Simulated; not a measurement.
Abridged output:

```
Relaxation: its limit of steps is 50 (relax.max_steps)
Pseudopotential: Ir, paw, valence charge 17
Crystal: 1 atoms, lattice volume = 14.176 Å³
Basis set: ecut = 420 eV, 283 PW (Γ), exchange–correlation on 40×40×40 points (8 copies of the dense FFT grid, shifted against one another)
Bands: 13, of which v1, the nominal top of the filled ones, is band 9 counted from 1 (8 counted from 0)
Symmetry: 16 space group operations
k-points: 1800 of 24389
Functional: x = pbe(κ = 0.804, μ = 0.2195149727645171), c = pbe(β = 0.06672455060314922)
SCF iter   1: F=—  HF=-11936.912552 eV  |F-HF|=—  |Δ(HF+E_count)|=         —  Δρ=4.86e-2  dr2=2.40e-1  ethr=3.10e-3  ⟨swp⟩=5.0  Hψ=120608  notcnv=0
SCF iter   2: F=—  HF=-11936.836492 eV  |F-HF|=—  |Δ(HF+E_count)|=   7.61e-2  Δρ=1.62e-2  dr2=7.90e-3  ethr=1.41e-3  ⟨swp⟩=2.7  Hψ=52188  notcnv=0
SCF 1 converged in 6 iterations: F = -11936.834992 eV  dr2 = 1.86e-9
relax step   1: F+E_penalty+E_count = -11936.83499210 eV  Δ(F+E_penalty+E_count) = +0.000e0 eV  max|allowed force component| = 0.000e0 eV/Å  Δτ_max = 0.0000 Å  P = +8.542 GPa  Ω = 14.176 Å³  fix = [a, b, gamma]  reactions: a +11.438, b +11.438 GPa  (6 SCF iters, dr2 threshold 1.00e-7 eV, accepted)
[... steps on the carried basis left out ...]
relax step   4: F+E_penalty+E_count = -11936.83550328 eV  Δ(F+E_penalty+E_count) = -1.073e-6 eV  max|allowed force component| = 0.000e0 eV/Å  Δτ_max = 0.0000 Å  P = +6.864 GPa  Ω = 14.240 Å³  energy of the carried Pulay correction = -3.508e-5 eV  fix = [a, b, gamma]  reactions: a +10.297, b +10.297 GPa  (2 SCF iters, dr2 threshold 9.64e-9 eV, accepted)
Crystal: 1 atoms, lattice volume = 14.240 Å³
SCF iter   1: F=—  HF=-11936.835537 eV  |F-HF|=—  |Δ(HF+E_count)|=         —  Δρ=8.95e-5  dr2=2.83e-8  ethr=9.92e-8  ⟨swp⟩=3.0  Hψ=182913  notcnv=0
SCF iter   2: F=—  HF=-11936.835539 eV  |F-HF|=—  |Δ(HF+E_count)|=   2.08e-6  Δρ=4.46e-5  dr2=6.67e-9  ethr=1.67e-10  ⟨swp⟩=2.0  Hψ=32368  notcnv=0
SCF 5 converged in 5 iterations: F = -11936.835539 eV  dr2 = 2.25e-13
SCF converged after 5 iterations
Free energy (F): -11936.835539 eV
Internal energy: -11936.805476 eV  (E = F + TS)
E sigma→0 (E₀):  -11936.820508 eV
Entropy (-TS):   -0.030063 eV (-30.063 meV/atom)
Fermi energy:    25.573724 eV
--- Forces (eV/Å), atoms counted from 1 ---
  atom   1  Ir    -0.00000000     0.00000000     0.00000000
--- Stress (GPa, compression-positive) ---
       10.294755       0.000000       0.000000
        0.000000      10.294755       0.000000
        0.000000       0.000000      -0.003611
  P = ⅓ Tr σ = 6.8620 GPa (68.620 kbar)
--- Relaxed structure (4 steps of the walk, 3 accepted, 1 SCFs on fresh bases) ---
  cell:  # Å, volume = 14.2399 Å³
    - [2.6960650574, 0.0, 0.0]
    - [0.0, 2.6960650574, 0.0]
    - [1.3480325287, -1.3480325287, 1.9590519198271763]
  atoms:
    - { symbol: Ir, position: [0.0, 0.0, 0.0] }
```

### Question
What was computed, and what are the main results?

### Answer
Ir, 1 atom in the cell, with PBE/PAW, no spin-orbit coupling, earlier PAW set. The last SCF converged to F = -11936.835539 eV, or -11936.8355 eV per atom, at a pressure of 6.86 GPa. The total energy compares only with runs of the same code, potentials and settings.

The cells carry an imposed strain or load. No phonon test of stability was made. All final runs are without spin polarisation. The cell was made from Ir in the fcc (Cu type) structure (space group Fm-3m, No. 225) by this change: biaxial strain −1.51 %, plane normal [001], relaxed out of plane.

Keys are those of the program.
